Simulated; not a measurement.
The reference is MgTe in the wurtzite structure (space group P6_3mc, No. 186; a = 4.608 Å, c = 7.501 Å). Axes: x lies along a and z along c of the hexagonal cell.

Now apply this change: a pure shear with ε_xy = ε_yx = -0.0069, atoms relaxed at fixed cell.

Levels (PAW): PBE (420 eV, no SOC); r2SCAN (500 eV, spin-orbit coupling left out); HSE06 (420 eV, spin-orbit coupling left out); PBE+SOC (420 eV, spin-orbit coupling included).

At the geometry relaxed with PBE, these levels gave the following band gaps, in shuffled order: (a) 2.10 eV, (b) 3.04 eV, (c) 3.20 eV, (d) 2.35 eV.

Match each gap to its level.

(a) PBE+SOC; (b) r2SCAN; (c) HSE06; (d) PBE.

Single points use the geometry relaxed with PBE. The spin-orbit shifts are approximate. Spin-orbit coupling, missing from the scalar runs, can matter with Te. The cells carry an imposed strain or load. Stability against distortions was not tested.
